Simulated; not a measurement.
# Unnamed-code run on CaTiS2 (P-3m1, 4 atoms in the cell): self-consistent single point

Method of the run: PBEsol, PAW files made with PBE (plane waves; the unnamed code).

Input:

Unnamed-code input:
```yaml
crystal:
  lattice:
    - [3.645140, 0.000000, 0.000000]
    - [-1.822570, 3.156784, 0.000000]
    - [0.000000, 0.000000, 6.541500]
  atoms:
    - { symbol: Ca, position_ang: [0.000000, 0.000000, 3.270750] }
    - { symbol: Ti, position_ang: [0.000000, 0.000000, 0.000000] }
    - { symbol: S, position_ang: [-0.000002, 2.104524, 5.104594] }
    - { symbol: S, position_ang: [1.822572, 1.052260, 1.436906] }
basis:
  ecutwfc: 420.0 eV
kpoints:
  mp_grid:
    grid: [7, 7, 4]
hamiltonian:
  xc: pbesol
  pseudopotentials:
    paw: { folder: ./paw }
    kind: paw
scf:
  occupations:
    method: fermi_dirac
    width: 0.1 eV
output:
  forces: true
  eigenvalues: true
  stress: true
```

The program printed (abridged):

```
WARN the atoms were moved onto the symmetric positions of the space group found under crystal.symmetry.tolerance 1.0e-5 (fractional …
WARN dft: RAYON_NUM_THREADS=1 ignored (pool sized by the plan → 1); use --threads N
Pseudopotentials: kind: paw
Pseudopotential: Ca, paw, valence charge 10
Pseudopotential: Ti, paw, valence charge 12
Pseudopotential: S, paw, valence charge 6
Crystal: 4 atoms, lattice volume = 75.273 Å³
Basis set: ecut = 420 eV, 1449 PW (Γ), exchange–correlation on 50×50×90 points (8 copies of the dense FFT grid, shifted against one another)
Bands: 21, of which v1, the nominal top of the filled ones, is band 17 counted from 1 (16 counted from 0)
Symmetry: 12 space group operations
Space group: P-3m1 (ITA 164), of the structure as read, at distance tolerance 4.2e-5 Å
k-points: 28 of 196
PAW frozen core: Ca, regenerated for the run's functional, and the local potential with it
PAW frozen core: Ti, regenerated for the run's functional, and the local potential with it
PAW frozen core: S, regenerated for the run's functional, and the local potential with it
Initial density: superposition of atomic densities (chi_scale 0.1, normalization cell, long waves kept (reshape's long-wave potential 0.10 eV rms))
Initial wavefunctions: pseudopotential atomic-orbital guess
Eigensolver: davidson
Functional: x = pbesol(κ = 0.804, μ = 0.12345679012345678), c = pbesol(β = 0.046)
SCF iter   1: F=—  HF=-6045.724459 eV  |F-HF|=—  |Δ(HF+E_count)|=         —  Δρ=6.88e-2  dr2=1.32e1  ethr=3.10e-3  ⟨swp⟩=8.2  Hψ=7611  notcnv=0
all-band conjugate gradients solve this SCF's bands
automatic band count: the SCF goes on with 25 bands, as 21 were too few: the levels above may hold too much charge
preconditioner: auto → Kerker (q_TF=auto, 2.390 Å⁻¹)
SCF iter   2: F=—  HF=-6044.265678 eV  |F-HF|=—  |Δ(HF+E_count)|=    1.46e0  Δρ=2.26e-2  dr2=8.91e-1  ethr=3.10e-3  ⟨swp⟩=3.1  Hψ=1591  notcnv=0
SCF iter   3: F=—  HF=-6044.093685 eV  |F-HF|=—  |Δ(HF+E_count)|=   1.72e-1  Δρ=1.13e-2  dr2=2.35e-1  ethr=2.62e-3  ⟨swp⟩=2.6  Hψ=909  notcnv=0
SCF iter   4: F=—  HF=-6044.041673 eV  |F-HF|=—  |Δ(HF+E_count)|=   5.20e-2  Δρ=2.89e-3  dr2=9.12e-3  ethr=6.91e-4  ⟨swp⟩=3.2  Hψ=1252  notcnv=0
SCF iter   5: F=—  HF=-6044.041312 eV  |F-HF|=—  |Δ(HF+E_count)|=   3.61e-4  Δρ=1.13e-3  dr2=1.45e-3  ethr=2.68e-5  ⟨swp⟩=2.5  Hψ=1085  notcnv=0
SCF iter   6: F=—  HF=-6044.041459 eV  |F-HF|=—  |Δ(HF+E_count)|=   1.46e-4  Δρ=3.48e-4  dr2=1.94e-4  ethr=4.26e-6  ⟨swp⟩=2.1  Hψ=979  notcnv=0
SCF iter   7: F=—  HF=-6044.041456 eV  |F-HF|=—  |Δ(HF+E_count)|=   3.29e-6  Δρ=1.27e-4  dr2=5.69e-5  ethr=5.71e-7  ⟨swp⟩=1.1  Hψ=702  notcnv=0
SCF iter   8: F=—  HF=-6044.041478 eV  |F-HF|=—  |Δ(HF+E_count)|=   2.23e-5  Δρ=4.88e-5  dr2=8.57e-6  ethr=1.67e-7  ⟨swp⟩=1.1  Hψ=704  notcnv=0
SCF iter   9: F=—  HF=-6044.041477 eV  |F-HF|=—  |Δ(HF+E_count)|=   1.13e-6  Δρ=1.48e-5  dr2=4.95e-7  ethr=2.52e-8  ⟨swp⟩=2.2  Hψ=849  notcnv=0
SCF iter  10: F=-6044.041477 eV  HF=-6044.041477 eV  |F-HF|=1.70e-9  |Δ(HF+E_count)|=   6.70e-8  Δρ=2.93e-6  dr2=8.36e-9  ethr=2.94e-10  ⟨swp⟩=7.6  Hψ=3302  notcnv=0
SCF 1 converged in 10 iterations: F = -6044.041477 eV  dr2 = 8.36e-9
SCF converged after 10 iterations
Free energy (F): -6044.041477 eV
Harris-Foulkes:  -6044.041477 eV  (|F-HF|=1.70e-9)
Internal energy: -6043.964507 eV  (E = F + TS)
E sigma→0 (E₀):  -6044.002992 eV
Entropy (-TS):   -0.076970 eV (-19.242 meV/atom)
Fermi energy:    10.623591 eV
--- Per-component energies (eV) ---
  E_band       = -284.390939
  E_kinetic    = 749.610532
  E_local      = -1973.415968  (includes V_loc(G=0)·N_el)
  E_nonlocal   = 222.231905
  E_hartree    = 726.339721
  E_xc         = -420.262242
  E_vxc        = -471.411756  (∫ρ·V_xc dr)
  E_paw        = -3045.022045  (= ΣΔE_a)
  E_vpaw       = -264.085944  (= ΣTr[D̂ρ^β])
  E_aug_tail   = -0.000084  (compensation charges beyond the density's cutoff)
  E_ewald      = -2303.828402
  E_core_change = 0.382078  (= ΣΔE_core)
  E_smearing   = -0.076970  (= −TS)
  E_closure    = -0.000000  (closes the sum)
  Σ components = -6044.041477   (vs F -6044.041477, Δ=0.00e0)
--- Forces (eV/Å), atoms counted from 1 ---
  atom   1  Ca     0.00000000    -0.00000000     0.00000000
  atom   2  Ti     0.00000000     0.00000000     0.00000000
  atom   3  S      0.00000000     0.00000000     0.07565277
  atom   4  S     -0.00000000    -0.00000000    -0.07565277
  max |Σ_I F_I| component: 1.85e-17 eV/Å
--- Stress (GPa, compression-positive) ---
       -3.652903       0.000000       0.000000
        0.000000      -3.652903      -0.000000
        0.000000      -0.000000      -3.220696
  P = ⅓ Tr σ = -3.5088 GPa (-35.088 kbar)
  The stress holds the Pulay correction. Without it, at fixed plane waves, as pw.x and ABINIT print it: P = -3.5303 GPa
--- Band table (eV; the first three rows and the last of 28) ---
  k-point 0: bands = ["-46.8705", "-30.4604", "-23.2971", "-23.2971", "-23.1173", "-11.6434", "-11.5438", "-11.5438", "-4.1935", "-2.9613", "3.8763", "6.4901", "6.4901", "7.7718", "8.3535", "8.3535", "9.6444", "10.4571", "10.4571", "11.5652", [...]
  k-point 1: bands = ["-46.8705", "-30.4605", "-23.2971", "-23.2971", "-23.1169", "-11.6476", "-11.5438", "-11.5438", "-4.0646", "-3.1391", "4.2778", "6.5829", "6.5829", "6.9165", "8.0985", "8.0985", "10.2279", "10.5239", "10.5239", "11.9890", [...]
  k-point 2: bands = ["-46.8705", "-30.4605", "-23.2971", "-23.2971", "-23.1164", "-11.6519", "-11.5439", "-11.5439", "-3.8581", "-3.3924", "5.0066", "5.8994", "6.7025", "6.7025", "7.8423", "7.8423", "10.5834", "10.5834", "10.8303", "12.0134", [...]
  k-point 27: bands = ["-46.8650", "-30.4297", "-23.3514", "-23.3337", "-23.1018", "-11.7813", "-11.7015", "-11.5495", "-2.9476", "-2.8615", "4.8125", "4.8802", "5.6267", "5.9906", "6.1415", "6.3527", "10.8378", "10.8691", "11.4353", "11.6753", [...]
```

The run converged in 10 iterations.

The starting cell comes from a database of computed structures (which also holds hypothetical and non-ambient phases and stackings), without a prior relaxation at this level. Spin polarisation is off, so a magnetic state, if there is one, cannot be reached. With a pressure of about -4 GPa the cell is away from its equilibrium volume at this level. The unnamed code's pressure includes its estimate of the finite-basis (Pulay) stress.
